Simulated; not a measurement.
Consider a 16-atom cell of (Ga,Si)(N,C) started in the wurtzite structure, site fractions Ga 0.500, Si 0.500, N 0.500, C 0.500, short-range order -0.17 among the nearest mixed sites (0 is random, a negative value favours unlike neighbours), space group P1 at the end. Its start:

```xyz
16
Lattice="6.3226 0.0033 -0.0180 0.0029 5.4505 0.0024 -0.0147 0.0022 5.0848" Properties=species:S:1:pos:R:3 pbc="T T T"
Ga    -0.0446     1.8404     0.0062
Si     3.1788     1.8153    -0.0166
Si     1.5952     4.5733    -0.0041
Si     4.7309     4.5350     0.0092
Si     1.6080     0.9176     2.5195
Ga     4.6889     0.9017     2.5305
Ga     3.1644     3.6105     2.5287
Ga     0.0104     3.6317     2.5735
N      0.1227     1.7183     2.0152
C      3.0446     1.7767     1.8307
N      1.5519     4.7301     1.8145
N      4.7556     4.5094     1.7878
N      1.6480     0.8240     4.3615
C      4.6597     0.8599     4.5103
C      3.1203     3.6542     4.5320
C      0.0204     3.7416     4.5461
```

The mixing enthalpy is taken against the end members in the wurtzite type (which need not be the stable form of CSi), relaxed in the same cell and mesh.

Computed with PBE (plane waves to 420 eV, PAW). Scalar-relativistic, without spin–orbit coupling; PBE gaps are too small against experiment. Its k-point mesh 3×4×4, Fermi–Dirac width 0.01 eV.

```tsv
end member	weight	volume per atom (Å³)	PBE gap (eV)
GaN	0.500	11.76	1.71
CSi	0.500	10.50	2.31
```

Problem. Predict the alloy's volume, bond lengths, mixing enthalpy and gap.

Solution. The volume per atom is 11.02 Å³ and the Ga–N bonds (within 1.22 times the sum of covalent radii) is 2.018 Å on average, from 1.947 to 2.117 (9). The C–Si bonds (within 1.22 times the sum of covalent radii) is 1.868 Å on average, from 1.813 to 1.920 (9). The C–Ga bonds (within 1.22 times the sum of covalent radii) is 2.001 Å on average, from 1.983 to 2.028 (7) and the N–Si bonds (within 1.22 times the sum of covalent radii) is 1.831 Å on average, from 1.757 to 1.900 (7). The mixing enthalpy per site of the first mixed sublattice comes out as -10 meV and the departure of the mean lattice parameter from Vegard's line comes out as -0.3 %. The PBE gap over the mesh and listed points off it is 3.09 eV.
